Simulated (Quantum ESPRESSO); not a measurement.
**A self-consistent single point of Ba₂Hg (I4/mmm, 3 atoms in the cell) with Quantum ESPRESSO**

Computed with LDA (PZ), GBRV 1.5 ultrasoft (LDA) pseudopotentials (plane waves; Quantum ESPRESSO).

This input was run:

```fortran
&control
   calculation = 'scf',
   outdir = './out',
   pseudo_dir = './',
   tprnfor = .true.,
   tstress = .true.,
/
&system
   ibrav = 0,
   nat = 3,
   ntyp = 2,
   ecutwfc = 40,
   ecutrho = 200,
   occupations = 'smearing',
   smearing = 'gaussian',
   degauss = 0.0147,
/
&electrons
   conv_thr = 1.0e-11,
/
ATOMIC_SPECIES
Ba   137.3270  ba_lda_v1.uspp.F.UPF
Hg   200.5920  hg_lda_v1.uspp.F.UPF
ATOMIC_POSITIONS bohr
Ba    0.00000000    0.00000000   10.62082774
Ba    0.00000000    0.00000000   18.08411209
Hg    0.00000000    0.00000000    0.00000000
K_POINTS automatic
9 9 9  0 0 0
CELL_PARAMETERS angstrom
  -2.10000000     2.10000000     7.59500000
   2.10000000    -2.10000000     7.59500000
   2.10000000     2.10000000    -7.59500000
```

The program printed (abridged):

```
     Message from routine setup:
     using ibrav=0 with symmetry is DISCOURAGED, use correct ibrav instead
     G-vector sticks info
     --------------------
     sticks:   dense  smooth     PW     G-vecs:    dense   smooth      PW
     Sum        2561    2051    641                43137    30881    5393

     bravais-lattice index     =            0
     lattice parameter (alat)  =      15.4107  a.u.
     unit-cell volume          =     904.1135 (a.u.)^3
     number of atoms/cell      =            3
     number of atomic types    =            2
     number of electrons       =        32.00
     number of Kohn-Sham states=           20
     kinetic-energy cutoff     =      40.0000  Ry
     charge density cutoff     =     200.0000  Ry
     scf convergence threshold =      1.0E-11
     mixing beta               =       0.7000
     number of iterations used =            8  plain     mixing
     Exchange-correlation= SLA  PZ   NOGX NOGC
                           (   1   1   0   0   0   0   0)

     crystal axes: (cart. coord. in units of alat)
               a(1) = (  -0.257511   0.257511   0.931330 )
               a(2) = (   0.257511  -0.257511   0.931330 )
               a(3) = (   0.257511   0.257511  -0.931330 )

     reciprocal axes: (cart. coord. in units 2 pi/alat)
               b(1) = (  0.000000  1.941667  0.536866 )
               b(2) = (  1.941667  0.000000  0.536866 )
               b(3) = (  1.941667  1.941667  0.000000 )

     ./ba_lda_v1.uspp.F.UPF
     Pseudo is Ultrasoft + core correction, Zval = 10.0
     Using radial grid of  907 points,  7 beta functions with:
     Q(r) pseudized with  6 coefficients,  rinner =    1.700   1.700   1.700
                                                       1.700   1.700   1.700
                                                       1.700

     ./hg_lda_v1.uspp.F.UPF
     Pseudo is Ultrasoft + core correction, Zval = 12.0
     Using radial grid of  985 points,  6 beta functions with:
     Q(r) pseudized with  8 coefficients,  rinner =    2.000   2.000   2.000
                                                       2.000   2.000

     atomic species   valence    mass     pseudopotential
     Ba               10.00   137.32700     Ba( 1.00)
     Hg               12.00   200.59200     Hg( 1.00)

     16 Sym. Ops., with inversion, found

   Cartesian axes

     site n.     atom                  positions (alat units)
         1        Ba     tau(   1) = (   0.0000000   0.0000000   0.6891845  )
         2        Ba     tau(   2) = (   0.0000000   0.0000000   1.1734764  )
         3        Hg     tau(   3) = (   0.0000000   0.0000000   0.0000000  )

     number of k points=    75  Gaussian smearing, width (Ry)=  0.0147
                       cart. coord. in units 2pi/alat
        k(    1) = (   0.0000000   0.0000000   0.0000000), wk =   0.0027435
        k(    2) = (   0.2157407   0.2157407   0.0000000), wk =   0.0109739
        k(    3) = (   0.4314815   0.4314815   0.0000000), wk =   0.0109739
   [... 72 lines left out ...]

     Dense  grid:    43137 G-vectors     FFT dimensions: (  72,  72,  72)

     Smooth grid:    30881 G-vectors     FFT dimensions: (  64,  64,  64)

     Initial potential from superposition of free atoms

     starting charge      31.9745, renormalised to      32.0000

     negative rho (up, down):  1.968E-01 0.000E+00

     Self-consistent Calculation

     iteration #  1     ecut=    40.00 Ry     beta= 0.70
     Davidson diagonalization with overlap
     ethr =  1.00E-02,  avg # of iterations =  2.0

     Threshold (ethr) on eigenvalues was too large:
     Diagonalizing with lowered threshold

     Davidson diagonalization with overlap
     ethr =  2.25E-04,  avg # of iterations =  3.7

     negative rho (up, down):  1.858E-01 0.000E+00

     total energy              =    -248.26547848 Ry
     estimated scf accuracy    <       0.08294171 Ry

     iteration #  2     ecut=    40.00 Ry     beta= 0.70
     Davidson diagonalization with overlap
     ethr =  2.59E-04,  avg # of iterations =  4.0

     negative rho (up, down):  1.845E-01 0.000E+00

     total energy              =    -248.28087392 Ry
     estimated scf accuracy    <       0.10616455 Ry

     iteration #  3     ecut=    40.00 Ry     beta= 0.70
     Davidson diagonalization with overlap
     ethr =  2.59E-04,  avg # of iterations =  2.0

     negative rho (up, down):  1.837E-01 0.000E+00

     total energy              =    -248.30021617 Ry
     estimated scf accuracy    <       0.01002581 Ry

   [... 6 blocks of this kind left out ...]

     iteration # 10     ecut=    40.00 Ry     beta= 0.70
     Davidson diagonalization with overlap
     ethr =  4.52E-12,  avg # of iterations =  1.9

     negative rho (up, down):  1.820E-01 0.000E+00

     total energy              =    -248.30306084 Ry
     estimated scf accuracy    <          5.9E-10 Ry

     iteration # 11     ecut=    40.00 Ry     beta= 0.70
     Davidson diagonalization with overlap
     ethr =  1.86E-12,  avg # of iterations =  2.1

     negative rho (up, down):  1.820E-01 0.000E+00

     End of self-consistent calculation

          k = 0.0000 0.0000 0.0000 (  3821 PWs)   bands (ev):

   -21.2101 -21.1648  -6.6944  -6.1278  -6.1278  -6.1230  -6.1230  -6.1085
     0.3221   0.4494   0.5079   0.5219   0.5219   1.9052   6.0375   6.8681
     7.9786   8.3986   8.7964   9.4979

          k = 0.2157 0.2157 0.0000 (  3859 PWs)   bands (ev):

   -21.2021 -21.1589  -6.6648  -6.1947  -6.1784  -6.1772  -6.1703  -6.1001
     0.3661   0.4643   0.4940   0.4974   0.5144   2.1243   6.4084   6.7119
     8.1980   8.3163   8.8668   9.4886

   [... 73 blocks of this kind left out ...]

     the Fermi energy is     7.4718 ev

!    total energy              =    -248.30306084 Ry
     estimated scf accuracy    <          9.9E-13 Ry
     smearing contrib. (-TS)   =      -0.00441702 Ry
     internal energy E=F+TS    =    -248.29864382 Ry

     The total energy is F=E-TS. E is the sum of the following terms:
     one-electron contribution =     -64.14210089 Ry
     hartree contribution      =      48.13289332 Ry
     xc contribution           =     -93.90437131 Ry
     ewald contribution        =    -138.38506493 Ry

     convergence has been achieved in  11 iterations

     negative rho (up, down):  1.820E-01 0.000E+00

     Forces acting on atoms (cartesian axes, Ry/au):

     atom    1 type  1   force =     0.00000000    0.00000000    0.00824598
     atom    2 type  1   force =    -0.00000000    0.00000000   -0.00824598
     atom    3 type  2   force =     0.00000000    0.00000000    0.00000000

     Total force =     0.011662     Total SCF correction =     0.000002

     negative rho (up, down):  1.820E-01 0.000E+00
          total   stress  (Ry/bohr**3)                   (kbar)     P=      -19.43
  -0.00012940  -0.00000000  -0.00000000          -19.04       -0.00       -0.00
   0.00000000  -0.00012940  -0.00000000            0.00      -19.04       -0.00
  -0.00000000  -0.00000000  -0.00013748           -0.00       -0.00      -20.22

   JOB DONE.
```

The run converged in 11 iterations.

The starting cell comes from a database of published, mostly measured structures (it also holds non-ambient and calculated ones), without a prior relaxation at this level.

Cost on one core of a shared machine: roughly 6 min.
